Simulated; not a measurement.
Starting structure for OH on monolayer 1H MoS2, one in a 1x1 cell, started at the site 'top S'.

Host crystal: monolayer 1H MoS2, with a band gap (PBE, scalar-relativistic without spin-orbit coupling).

```yaml
crystal:
  lattice:
    - [3.18465, 0.00000, 0.00000]
    - [-1.59233, 2.75799, 0.00000]
    - [0.00000, 0.00000, 22.50000]
  atoms:
    - { symbol: Mo, position: [0.33333, 0.66667, 0.50000] }
    - { symbol: S, position: [0.66667, 0.33333, 0.56945] }
    - { symbol: S, position: [0.66667, 0.33333, 0.43055] }
    - { symbol: O, position: [0.66667, 0.33333, 0.64679] }
    - { symbol: H, position: [0.83937, 0.33333, 0.68234] }
```

Calculation: PBE (plane waves to 420 eV, PAW).

Model: 5-atom slab, 6x6x1 mesh, Fermi-Dirac 0.01 eV, dipole correction, 1 atoms held, the rest relaxed; no symmetry held; spin-polarised, no spin-orbit, no U, no dispersion correction. Held atoms (counted from 1): 1.

**Question.** Which atoms move most when this structure relaxes, how far, and what energy is gained?

**Answer.** the energy falls by 0.65 eV. The run ends with a moment of 0.1 μB a cell, a value that depends on the mesh. At the end it is bonded to S. In PBE it is, or lies within 0.03 eV of, the lowest of the starts that converged. Moves over a fifth of the largest (Å, atoms counted from 1):

| atom | Δx | Δy | Δz |
|---|---|---|---|
| O4 | -0.24 | 0.56 | -0.01 |
| H5 | 0.02 | 0.20 | -0.39 |

Path of the relaxation:

```
step  E − E_final (eV)  largest force component (eV/Å)
----  ----------------  ------------------------------
1                0.646                           1.699
3                0.210                           1.855
4                0.113                           1.597
6                0.014                           0.284
8                0.002                           0.087
10               0.001                           0.022
11               0.000                           0.052
13               0.000                           0.026
```
